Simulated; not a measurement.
Output of an unnamed-code run (abridged):

```
WARN basis.ecutwfc = 420 eV, the default
WARN dft: RAYON_NUM_THREADS=1 ignored (pool sized by the plan → 1); use --threads N
Pseudopotentials: kind: paw
Pseudopotential: Co, paw, valence charge 17
Pseudopotential: O, paw, valence charge 6
Crystal: 4 atoms, lattice volume = 156.378 Å³
Basis set: ecut = 420 eV, 3075 PW (Γ)
Bands: 32, of which v1, the nominal top of the filled ones, is band 23 counted from 1 (22 counted from 0)
Symmetry: 4 space group operations
Space group: Pmn21 (ITA 31), of the structure as read, at distance tolerance 5.4e-5 Å
Magnetic group: BNS 31.123 (UNI 221), of the structure as read, at distance tolerance 5.4e-5 Å
k-points: 25 of 72 (time reversal used)
PAW frozen core: Co, regenerated for the run's functional, and the local potential with it
PAW frozen core: O, regenerated for the run's functional, and the local potential with it
Initial density: superposition of atomic densities (neutral atoms: chi_scale 0, normalization atom)
Starting moments: Σ|m| = 6 μB on 2 of 4 sites
Initial wavefunctions: pseudopotential atomic-orbital guess
Eigensolver: davidson
Functional: x = slater, c = lda
SCF iter   1: F=—  HF=-11232.443314 eV  |F-HF|=—  |Δ(HF+E_count)|=         —  Δρ=4.43e-2 (↑4.43e-2 ↓3.80e-2)  dr2=1.24e1  dr2_m=2.52e-1  M=6.034 μB ∫|m|=6.042 μB  β_m=0.30  ethr=3.10e-3  ⟨swp⟩=7.4  Hψ=7758  notcnv=0
Mixer restart at iter 1: flushing history
all-band conjugate gradients solve this SCF's bands
preconditioner: auto → LDOS
spin=Collinear: LDOS preconditioning applied to the charge; magnetization (m = ρ↑ − ρ↓) channel mixes plain (no charge-response kernel on spin).
SCF iter   2: F=—  HF=-11231.233768 eV  |F-HF|=—  |Δ(HF+E_count)|=    1.21e0  Δρ=3.08e-2 (↑3.08e-2 ↓2.30e-2)  dr2=4.96e0  dr2_m=1.34e-1  M=6.033 μB ∫|m|=6.040 μB  β_m=0.46  ethr=3.10e-3  ⟨swp⟩=2.2  Hψ=2999  notcnv=0  defer=140
SCF iter   3: F=—  HF=-11230.566270 eV  |F-HF|=—  |Δ(HF+E_count)|=   6.67e-1  Δρ=1.78e-2 (↑1.78e-2 ↓1.21e-2)  dr2=1.81e-1  dr2_m=2.63e-1  M=5.791 μB ∫|m|=5.796 μB  β_m=0.66  ethr=3.10e-3  ⟨swp⟩=2.8  Hψ=2792  notcnv=0  defer=140
   [... lines left out ...]
iter 19 met the thresholds in force, and the SCF goes on: an eigenvalue changes by 2.38 meV, over its tolerance of 1.00 meV (output.eigenvalues, Limitations)
SCF iter  19: F=-11230.546073 eV  HF=-11230.546073 eV  |F-HF|=2.46e-9  |Δ(HF+E_count)|=   2.38e-8  S|Δr|=    0.00e0  Δρ=1.19e-6 (↑1.19e-6 ↓1.07e-6)  dr2=2.70e-9  dr2_m=8.69e-10  M=5.753 μB ∫|m|=5.764 μB  β_m=1.00  ethr=1.22e-11  ⟨swp⟩=3.3  Hψ=5694  [...]
iter 20 met the thresholds in force, and the SCF goes on: an eigenvalue changes by 2.01 meV, over its tolerance of 1.00 meV (output.eigenvalues, Limitations)
SCF iter  20: F=-11230.546073 eV  HF=-11230.546073 eV  |F-HF|=4.53e-10  |Δ(HF+E_count)|=  5.62e-10  S|Δr|=    0.00e0  Δρ=3.52e-7 (↑1.75e-7 ↓3.52e-7)  dr2=5.45e-10  dr2_m=2.39e-11  M=5.753 μB ∫|m|=5.764 μB  β_m=1.00  ethr=5.88e-12  ⟨swp⟩=1.0  Hψ=4002 [...]
SCF iter  21: F=-11230.546073 eV  HF=-11230.546073 eV  |F-HF|=2.06e-10  |Δ(HF+E_count)|=  8.91e-11  S|Δr|=    0.00e0  Δρ=4.11e-7 (↑2.60e-7 ↓4.11e-7)  dr2=2.37e-10  dr2_m=1.19e-10  M=5.753 μB ∫|m|=5.764 μB  ethr=1.19e-12  ⟨swp⟩=1.0  Hψ=3909  notcnv=0
SCF 1 converged in 21 iterations: F = -11230.546073 eV  dr2 = 2.37e-10
WARN: an SCF from antiferromagnetic starting moments (-3.00, 3.00, 0.00, 0.00 Bohr magnetons, atom by atom) was not made, by what the run has read of turns of …
Stability not checked (fill_not_monotonic)
SCF converged after 21 iterations
an eigenvalue changed by more than its tolerance at an iteration that met the thresholds in force, so the SCF went on 4 times, its first undamped step at …
Magnetization: 5.7527 μB (25.8764 up, 20.1236 down)
Absolute magnetization: 5.7639 μB (∫|ρ↑−ρ↓|, with the PAW one-centre terms)
Spin contamination: 0.0244 ħ² per cell (⟨S²⟩ above its minimum at these occupations)
Per-site moments (μB) at R_I (Å): [(2.1994959695702, 0.7913367996480344), (2.1994959695701986, 0.7913367996480342), (0.34875883343101155, 0.7913367996480344), (0.3487588334310108, 0.7913367996480342)]
Free energy (F): -11230.546073 eV
Harris-Foulkes:  -11230.546073 eV  (|F-HF|=2.06e-10)
Internal energy: -11230.540127 eV  (E = F + TS)
E sigma→0 (E₀):  -11230.544586 eV
Entropy (-TS):   -0.005946 eV (-1.486 meV/atom)
Fermi energy:    0.124012 eV
--- Per-component energies (eV) ---
  E_band       = -1223.095701
  E_kinetic    = 1233.586468
  E_local      = -38974.828111  (includes V_loc(G=0)·N_el)
  E_nonlocal   = 1038.376611
  E_hartree    = 18559.578252
  E_xc         = -449.379974
   [... lines left out ...]
--- Stress (GPa, compression-positive) ---
       -4.397467       0.000000       0.000000
        0.000000      -6.191977       0.000000
        0.000000       0.000000      -0.844565
  P = ⅓ Tr σ = -3.8113 GPa (-38.113 kbar)
  The stress holds the Pulay correction. Without it, at fixed plane waves, as pw.x and ABINIT print it: P = -4.0627 GPa
--- Band table (eV; the first three rows and the last of 50) ---
  k-point 0 ↑: bands = ["-95.6345", "-95.6324", "-59.4134", "-59.4076", "-59.3434", "-59.3377", "-59.1749", "-59.1620", "-19.4132", "-18.2756", "-6.0860", "-5.7990", "-5.2841", "-4.8708", "-4.5006", "-4.2622", "-2.8318", "-2.3132", "-2.2049", [...]
  k-point 1 ↑: bands = ["-95.6344", "-95.6325", "-59.4138", "-59.4083", "-59.3431", "-59.3379", "-59.1745", "-59.1625", "-19.3440", "-18.2833", "-6.1959", "-6.1236", "-5.0807", "-4.9405", "-4.6060", "-4.5128", "-2.7651", "-2.3957", "-2.2757", [...]
  k-point 2 ↑: bands = ["-95.6341", "-95.6326", "-59.4144", "-59.4102", "-59.3424", "-59.3384", "-59.1732", "-59.1641", "-19.1540", "-18.3234", "-6.7496", "-6.3191", "-5.0872", "-4.9573", "-4.9561", "-4.8425", "-2.6291", "-2.4414", "-2.1916", [...]
  k-point 24 ↓: bands = ["-92.9470", "-92.9470", "-56.7472", "-56.7472", "-56.7214", "-56.7214", "-56.6676", "-56.6676", "-17.6650", "-17.6650", "-5.9162", "-5.9162", "-4.4496", "-4.4496", "-3.3063", "-3.3063", "-0.4443", "-0.4443", "-0.1005", [...]
```

The structure:

```
CELL_PARAMETERS angstrom
      2.86719     0.00000     0.00000
      0.00000     3.38706     0.00000
      0.00000     0.00000    16.10266
ATOMIC_POSITIONS crystal
  Co 0.75000 0.87230 0.56529
  Co 0.25000 0.37230 0.43471
  O  0.25000 0.50230 0.55079
  O  0.75000 0.00230 0.44921
```
Moments meant for the start (each program seeds them in its own way; μB, in the order of the atoms Co Co O O): 3.0 3.0 0.0 0.0.

Problem. Write an input that gives this output.

Solution. Other spellings and defaults could give the same log, and not every line can be read from it. The input that was run (DFT, LDA (PW92), plane waves, default PAW files made with PBE):

Unnamed-code input:
```yaml
crystal:
  lattice:
    - [2.867188, 0.000000, 0.000000]
    - [0.000000, 3.387062, 0.000000]
    - [0.000000, 0.000000, 16.102661]
  atoms:
    - { symbol: Co, position: [0.750000, 0.872300, 0.565289], spin: 3.0 }
    - { symbol: Co, position: [0.250000, 0.372300, 0.434711], spin: 3.0 }
    - { symbol: O, position: [0.250000, 0.502300, 0.550792] }
    - { symbol: O, position: [0.750000, 0.002300, 0.449208] }
kpoints:
  mp_grid:
    grid: [9, 8, 1]
hamiltonian:
  xc: lda
  pseudopotentials:
    kind: paw
magnetization:
  spin_polarized: true
scf:
  occupations:
    method: methfessel_paxton
    width: 0.136
output:
  forces: true
  eigenvalues: true
  stress: true
```

The starting cell was generated: these elements placed on a structure prototype, without a prior relaxation; it need not be a known phase or ordering of this composition. Its lattice was rescaled in the plane by a random factor within 2.5 % of one. The magnetic order is the one reached from the typed start; others were not searched systematically. The program warned that, by what it read of turns of the moments, another magnetic order lies lower. Forces in this geometry exceed 1 eV/Å.

The unnamed code is a quantum-chemistry and plane-wave program.
